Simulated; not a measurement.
The parent structure is SiC in the zinc blende structure (space group F-43m, No. 216).

```xyz
2
Lattice="0.0000 2.1899 2.1899 2.1899 0.0000 2.1899 2.1899 2.1899 0.0000" Properties=species:S:1:pos:R:3 pbc="T T T"
Si     0.0000     0.0000     0.0000
C      1.0949     1.0949     1.0949
```

Cartesian axes are those of the cell as printed.

The values are results of PBE (plane waves to 420 eV, PAW, scalar-relativistic without spin-orbit coupling), not measurements.

One thing is altered: uniaxial strain ε_zz = −1.00 %, all other strain components held at zero, atoms relaxed at fixed cell.

Problem. Predict the new stress and hole mass.

Solution. The stress (xx, yy, zz, yz, xz, xy; compression positive) is (1.33, 1.33, 3.85, 0.00, 0.00, 0.00) GPa; the hole mass comes out as 0.37 mₑ along z, 0.59 mₑ across (at Γ).

The levels and masses belong to the bands next to the band gap. Effective masses come from finite differences of ±0.01 Å⁻¹. Stability against distortions was not tested.

The program is a quantum-chemistry and plane-wave code.
